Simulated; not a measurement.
Take CsPbCl₃ in the cubic perovskite structure (space group Pm-3m, No. 221; a = 5.619 Å) as the base.

Levels (PAW): PBEsol (420 eV, without spin-orbit coupling); r2SCAN (500 eV, no spin-orbit coupling).

Its gap is 1.83 eV with PBEsol and 2.33 eV with r2SCAN.

Perturbation: a hydrostatic pressure of 1.8 GPa.

With PBEsol the gap becomes 1.53 eV.

If the r2SCAN correction stayed the same, what would the r2SCAN gap be, and what does the r2SCAN run give?

A rigid correction of +0.50 eV gives 2.03 eV. The r2SCAN run gives 2.00 eV, so the two effects roughly add.

Single points use the geometry relaxed with PBEsol. With Pb present, leaving out spin-orbit coupling can change the band edges. Load acts through the strain it causes; cell and atoms are relaxed under it. Whether these cells are dynamically stable was not tested. Many cubic perovskites are stable only at high temperature; tilts and polar distortions were not tested. This is not the structure that CsPbCl3 has at room temperature and ambient pressure.
